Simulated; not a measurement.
**BaZr(S,Se)3: Ba2Zr2SSe5**

A 20-atom cell of BaZr(S,Se)3 started in the GdFeO3-type perovskite structure, site fractions S 0.167, Se 0.833, short-range order -0.05 in the first shell of the mixed sites (0 is random, a negative value favours unlike neighbours), space group P1 at the end.

Levels used, each named beside its values: PBE (plane waves to 420 eV, PAW); PBE with spin-orbit coupling (plane waves to 420 eV, PAW); HSE06 (plane waves to 420 eV, PAW). Geometries and values that name no level are of the first. Values not marked SOC have no spin–orbit coupling; PBE gaps are too small against experiment. Its k-point mesh 3×3×2, Fermi–Dirac width 0.01 eV. HSE06 ran on meshes of its own (2×2×2); its edges and gaps are taken over the mesh and over extra points off it, mostly where PBE has its edges.

```
Item                                                                                                                                                                                                                          Result
--------------------------------------------------  --------------------------------------------------------------------------------------------------------------------------------------------------------------------------------
volume per atom                                                                                                                                                                                                             28.18 Å³
Ba–Se bonds                                                                                                                                                                             3.441 Å on average, from 3.258 to 4.056 (29)
Ba–Zr bonds                                                                                                                                                                             4.389 Å on average, from 4.066 to 4.717 (25)
Se–Zr bonds                                                                                                                                                                             2.693 Å on average, from 2.631 to 2.862 (20)
Ba–S bonds                                                                                                                                                                               3.312 Å on average, from 3.155 to 3.575 (5)
check of the structure type                         not passed: over a tenth of the atoms count other neighbours than the ideal type within 1.2 times their shortest bond (scaled by covalent radii), so no mixing enthalpy is given
PBE gap over the mesh and listed points off it                                                                                                                                                                               0.81 eV
HSE06 gap (2×2×2 mesh)                                                                                                                                                                                                       1.46 eV
PBE+SOC gap over the mesh and listed points off it                                                                                                                                                                           0.68 eV
```

```xyz
20
Lattice="0.0354 -0.0005 7.2458 7.5146 -0.0136 0.0369 -0.0189 10.3504 -0.0006" Properties=species:S:1:pos:R:3 pbc="T T T"
Ba     0.5519     2.5752     0.1324
Ba     6.9844     7.7590     7.1321
Ba     3.2711     7.7821     3.7731
Ba     4.1973     2.5092     3.6270
Zr     0.1796     0.0398     3.5323
Zr     3.7989     0.0468     0.0044
Zr     3.8072     5.0826    -0.0034
Zr     0.0687     5.1647     3.6192
Se     7.4365     2.5745     4.2156
Se     0.0319     7.7769     3.0785
Se     3.7264     7.7596     0.5475
S      3.6865     2.5753     6.7861
Se     1.5395     9.9891     5.7812
Se     5.9640     0.4186     1.5195
S      2.2128     0.4137     2.1216
Se     5.3060     9.9742     5.1230
Se     5.2624     5.5373     5.0705
Se     2.2464     4.7493     2.1858
Se     5.9837     4.7459     1.4802
Se     1.5249     5.5534     5.8119
```
